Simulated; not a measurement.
**bcc Mo (1 1 0) on silicon (0 0 1), 2 Sn added to 5 surface sites at each interface (film strained to the substrate, faces as cut)**

A periodic stack without vacuum, bcc Mo (1 1 0) on silicon (0 0 1), 2 Sn added to 5 surface sites at each interface (film strained to the substrate, faces as cut): substrate slab Si60, film Mo50Sn4, surface cells [[0, -1], [5, 1]] and [[3, 1], [8, 6]], film strained by +1.2 and +4.6 %, faces Si/Si and Mo/Mo as cut (like faces can put a slab off its formula).

The start was prepared with a machine-learned potential, and the result is one local minimum, with the in-plane cell held and forces under 0.04 eV/Å; the film can end far from its bulk form.

All values below come from PBE (plane waves to 420 eV, PAW). Spin–orbit coupling is left out; the runs are not spin-polarised. Its k-point mesh 6×2×1, Fermi–Dirac width 0.05 eV.

- interface area = 74.8 Å²
- period = 28.53 Å
- gaps between the outermost planes at the two interfaces = -0.50 and 0.20 Å
- Mo–Si contacts across the interfaces within 1.22 times the sum of covalent radii = 25, mean 2.67 Å
- Si–Sn contacts across the interfaces within 1.22 times the sum of covalent radii = 10, mean 2.70 Å
- hole barrier (PBE) = 0.25 eV
- electron barrier (PBE) = 0.35 eV

```
Mo25Sn2Si30
1.0
    5.47001     0.00014    -0.00241
    8.20504    13.67576     0.14368
   -0.22282     1.05123    28.54469
Si Mo Sn
60 50 4
Direct
  0.00429   0.02023   0.04380
  0.17545   0.20816   0.05515
  0.36776   0.45144   0.05507
  0.53367   0.64184   0.04344
  0.76905   0.83115   0.04283
  0.23101   0.08814   0.99460
  0.26784   0.33171   0.03641
  0.28904   0.58351   0.99437
  0.68851   0.72997   0.99250
  0.82772   0.94325   0.99280
  0.50347   0.01463   0.14316
  0.68585   0.21986   0.14593
  0.89359   0.42153   0.14559
  0.07342   0.62726   0.14335
  0.28918   0.82071   0.14552
  0.61605   0.11553   0.09699
  0.78030   0.32518   0.10008
  0.94256   0.53614   0.09669
  0.16784   0.73273   0.09517
  0.39078   0.91870   0.09520
  0.00802   0.01177   0.24022
  0.20823   0.21010   0.24053
  0.40869   0.41217   0.24098
  0.60571   0.61043   0.23992
  0.80799   0.81201   0.24151
  0.10823   0.11397   0.19132
  0.29863   0.31620   0.19404
  0.48906   0.51762   0.19109
  0.69649   0.71742   0.19378
  0.89962   0.91521   0.19337
  0.52370   0.00153   0.33577
  0.72537   0.20238   0.33714
  0.92887   0.40065   0.33650
  0.11784   0.60519   0.33573
  0.33520   0.79911   0.33722
  0.61791   0.10701   0.28868
  0.81949   0.30569   0.28858
  0.01439   0.50685   0.28851
  0.21895   0.70680   0.28836
  0.41419   0.90640   0.28862
  0.05235   0.98333   0.42988
  0.25392   0.18941   0.43190
  0.43199   0.40241   0.43151
  0.64777   0.58828   0.43287
  0.86423   0.79051   0.43613
  0.13594   0.09492   0.38457
  0.33739   0.29895   0.38568
  0.52929   0.50071   0.38163
  0.74231   0.69647   0.38759
  0.93261   0.89319   0.38240
  0.98824   0.89278   0.54798
  0.73025   0.10151   0.55236
  0.94598   0.38807   0.53692
  0.10664   0.59747   0.53461
  0.50181   0.74137   0.53419
  0.65508   0.07037   0.47711
  0.86849   0.30821   0.47346
  0.04721   0.49151   0.48551
  0.28239   0.67817   0.48500
  0.44225   0.87009   0.47983
  0.69571   0.37675   0.61074
  0.08342   0.47446   0.60850
  0.86748   0.67591   0.60923
  0.47327   0.57467   0.60781
  0.69258   0.87140   0.61381
  0.28680   0.77293   0.61418
  0.09049   0.97322   0.61575
  0.89706   0.17001   0.61589
  0.47695   0.07312   0.61747
  0.28526   0.27156   0.61164
  0.09885   0.21800   0.68813
  0.49492   0.31732   0.68656
  0.29736   0.51871   0.68338
  0.89953   0.41921   0.68545
  0.09769   0.71410   0.68767
  0.69972   0.61623   0.68566
  0.50074   0.81470   0.68923
  0.30273   0.01356   0.69163
  0.89879   0.91441   0.68920
  0.70510   0.11628   0.68998
  0.51981   0.05573   0.76595
  0.91693   0.15784   0.76468
  0.70932   0.36114   0.76211
  0.31105   0.25924   0.76279
  0.51129   0.56070   0.76304
  0.11269   0.46105   0.76205
  0.91348   0.65945   0.76403
  0.71927   0.85620   0.76633
  0.31308   0.75868   0.76494
  0.12074   0.95579   0.76625
  0.93495   0.89982   0.84493
  0.34082   0.99733   0.84277
  0.13368   0.19964   0.83945
  0.73316   0.09748   0.84106
  0.93231   0.40577   0.83723
  0.52424   0.29886   0.83768
  0.32418   0.50401   0.83888
  0.12217   0.70317   0.84251
  0.72587   0.60467   0.84024
  0.53097   0.79944   0.84446
  0.35280   0.74355   0.92031
  0.74454   0.84321   0.92116
  0.53306   0.04458   0.91925
  0.13883   0.94138   0.92035
  0.33876   0.24480   0.91189
  0.95510   0.13891   0.91292
  0.74332   0.34505   0.90608
  0.53330   0.54873   0.91271
  0.14674   0.44444   0.91177
  0.95801   0.64150   0.91905
  0.56006   0.29391   0.53636
  0.36734   0.00868   0.53488
  0.69098   0.25384   0.98527
  0.82497   0.42061   0.98534
```
